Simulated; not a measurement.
A structure of monoclinic HfO2 (0 0 1) on alpha cristobalite (0 0 1) (film strained to the substrate, started from cuts of the bulks and a machine-learned relaxation; slabs Si8O14 and Hf10O22, which can lie off the formulas) off equilibrium:

```
CELL_PARAMETERS angstrom
      5.08298    -0.00025    -0.05147
     -0.00002     5.08298    -0.17393
      2.24233    -2.28448    28.41282
ATOMIC_POSITIONS crystal
  Si 0.03177 0.23291 0.14478
  Si 0.63830 0.73169 0.01543
  Si 0.55557 0.27341 0.08077
  Si 0.08667 0.77394 0.20879
  O  0.06746 0.46554 0.18752
  O  0.25506 0.23746 0.10157
  O  0.57583 0.55446 0.05905
  O  0.74761 0.26692 0.12355
  O  0.04794 0.95177 0.16606
  O  0.63376 0.03736 0.03857
  Si 0.92543 0.48213 0.40046
  Si 0.56194 0.89318 0.27264
  Si 0.45520 0.43374 0.33656
  Si 0.87079 0.03325 0.46332
  O  0.92241 0.79225 0.42123
  O  0.15212 0.42494 0.35781
  O  0.50585 0.71394 0.31557
  O  0.64467 0.40145 0.37910
  O  0.86594 0.84883 0.25195
  O  0.97776 0.30496 0.44320
  O  0.37488 0.81875 0.22929
  O  0.51077 0.20004 0.29348
  Hf 0.34534 0.23212 0.54192
  Hf 0.81167 0.78082 0.55942
  O  0.03704 0.47518 0.56983
  O  0.53099 0.56714 0.53147
  O  0.59316 0.12817 0.59085
  O  0.10265 0.03292 0.60359
  O  0.04394 0.98039 0.50871
  O  0.57137 0.05169 0.48607
  Hf 0.25371 0.50421 0.73260
  Hf 0.36392 0.93733 0.65323
  Hf 0.74673 0.08012 0.74809
  Hf 0.87642 0.35826 0.63720
  O  0.96439 0.75828 0.76108
  O  0.66038 0.68841 0.62630
  O  0.47712 0.82852 0.72018
  O  0.14137 0.61313 0.66582
  O  0.52093 0.40987 0.78179
  O  0.02821 0.31631 0.79331
  O  0.05197 0.17396 0.69837
  O  0.56900 0.26653 0.68670
  Hf 0.15821 0.79958 0.92658
  Hf 0.29021 0.21912 0.84360
  Hf 0.68512 0.35874 0.93281
  Hf 0.79850 0.64759 0.82722
  O  0.88030 0.05689 0.94892
  O  0.58273 0.97121 0.81518
  O  0.39299 0.11160 0.91262
  O  0.06312 0.90099 0.85678
  O  0.42486 0.66176 0.97435
  O  0.90088 0.60851 0.98364
  O  0.98096 0.46390 0.88737
  O  0.49407 0.54788 0.87676
```

Computed with PBE (plane waves to 420 eV, PAW). No spin–orbit coupling; the runs are not spin-polarised. Its k-point mesh 5×5×1, Fermi–Dirac width 0.05 eV.

Q: What forces act on the atoms (eV/Å, in the order given), and what is the pressure?

A: 
```json
[
 {"atom": "Si1", "Fx": "0.022", "Fy": "0.045", "Fz": "0.003"},
 {"atom": "Si2", "Fx": "0.106", "Fy": "-0.038", "Fz": "-0.112"},
 {"atom": "Si3", "Fx": "0.051", "Fy": "-0.003", "Fz": "-0.032"},
 {"atom": "Si4", "Fx": "-0.042", "Fy": "0.043", "Fz": "-0.004"},
 {"atom": "O5", "Fx": "0.004", "Fy": "-0.026", "Fz": "0.052"},
 {"atom": "O6", "Fx": "-0.021", "Fy": "0.018", "Fz": "-0.048"},
 {"atom": "O7", "Fx": "-0.014", "Fy": "-0.012", "Fz": "0.104"},
 {"atom": "O8", "Fx": "-0.025", "Fy": "-0.014", "Fz": "0.085"},
 {"atom": "O9", "Fx": "-0.014", "Fy": "-0.036", "Fz": "-0.057"},
 {"atom": "O10", "Fx": "-0.119", "Fy": "0.045", "Fz": "-0.025"},
 {"atom": "Si11", "Fx": "-0.008", "Fy": "0.039", "Fz": "0.078"},
 {"atom": "Si12", "Fx": "-0.041", "Fy": "-0.031", "Fz": "-0.009"},
 {"atom": "Si13", "Fx": "0.026", "Fy": "0.007", "Fz": "0.016"},
 {"atom": "Si14", "Fx": "-0.005", "Fy": "0.010", "Fz": "0.086"},
 {"atom": "O15", "Fx": "0.016", "Fy": "-0.008", "Fz": "-0.143"},
 {"atom": "O16", "Fx": "-0.019", "Fy": "-0.036", "Fz": "-0.067"},
 {"atom": "O17", "Fx": "-0.023", "Fy": "0.028", "Fz": "0.046"},
 {"atom": "O18", "Fx": "-0.001", "Fy": "-0.027", "Fz": "0.033"},
 {"atom": "O19", "Fx": "0.025", "Fy": "0.013", "Fz": "0.049"},
 {"atom": "O20", "Fx": "-0.018", "Fy": "0.028", "Fz": "0.023"},
 {"atom": "O21", "Fx": "0.026", "Fy": "-0.009", "Fz": "-0.041"},
 {"atom": "O22", "Fx": "0.012", "Fy": "0.029", "Fz": "-0.048"},
 {"atom": "Hf23", "Fx": "-0.046", "Fy": "0.011", "Fz": "0.007"},
 {"atom": "Hf24", "Fx": "0.003", "Fy": "-0.019", "Fz": "-0.003"},
 {"atom": "O25", "Fx": "0.035", "Fy": "0.024", "Fz": "-0.031"},
 {"atom": "O26", "Fx": "0.020", "Fy": "0.015", "Fz": "0.030"},
 {"atom": "O27", "Fx": "0.012", "Fy": "-0.039", "Fz": "0.048"},
 {"atom": "O28", "Fx": "0.044", "Fy": "0.018", "Fz": "0.000"},
 {"atom": "O29", "Fx": "-0.018", "Fy": "-0.008", "Fz": "-0.015"},
 {"atom": "O30", "Fx": "0.022", "Fy": "-0.066", "Fz": "-0.038"},
 {"atom": "Hf31", "Fx": "0.033", "Fy": "0.050", "Fz": "0.014"},
 {"atom": "Hf32", "Fx": "-0.058", "Fy": "-0.037", "Fz": "-0.028"},
 {"atom": "Hf33", "Fx": "0.019", "Fy": "-0.040", "Fz": "0.000"},
 {"atom": "Hf34", "Fx": "-0.005", "Fy": "0.003", "Fz": "-0.002"},
 {"atom": "O35", "Fx": "0.019", "Fy": "0.004", "Fz": "-0.042"},
 {"atom": "O36", "Fx": "-0.029", "Fy": "0.000", "Fz": "0.006"},
 {"atom": "O37", "Fx": "0.036", "Fy": "-0.013", "Fz": "0.038"},
 {"atom": "O38", "Fx": "-0.010", "Fy": "0.005", "Fz": "-0.018"},
 {"atom": "O39", "Fx": "-0.033", "Fy": "-0.012", "Fz": "0.023"},
 {"atom": "O40", "Fx": "0.023", "Fy": "0.004", "Fz": "-0.027"},
 {"atom": "O41", "Fx": "-0.026", "Fy": "0.014", "Fz": "-0.043"},
 {"atom": "O42", "Fx": "0.027", "Fy": "-0.003", "Fz": "0.034"},
 {"atom": "Hf43", "Fx": "0.007", "Fy": "0.113", "Fz": "0.001"},
 {"atom": "Hf44", "Fx": "0.032", "Fy": "0.008", "Fz": "0.008"},
 {"atom": "Hf45", "Fx": "-0.015", "Fy": "0.041", "Fz": "0.009"},
 {"atom": "Hf46", "Fx": "-0.057", "Fy": "0.038", "Fz": "0.061"},
 {"atom": "O47", "Fx": "0.086", "Fy": "-0.072", "Fz": "-0.009"},
 {"atom": "O48", "Fx": "-0.023", "Fy": "-0.013", "Fz": "0.012"},
 {"atom": "O49", "Fx": "0.043", "Fy": "-0.037", "Fz": "0.012"},
 {"atom": "O50", "Fx": "-0.018", "Fy": "-0.028", "Fz": "0.013"},
 {"atom": "O51", "Fx": "-0.025", "Fy": "0.026", "Fz": "0.002"},
 {"atom": "O52", "Fx": "-0.078", "Fy": "-0.052", "Fz": "0.013"},
 {"atom": "O53", "Fx": "-0.003", "Fy": "0.029", "Fz": "-0.027"},
 {"atom": "O54", "Fx": "0.049", "Fy": "-0.030", "Fz": "-0.038"}
]
```

Pressure: 2.50 GPa.
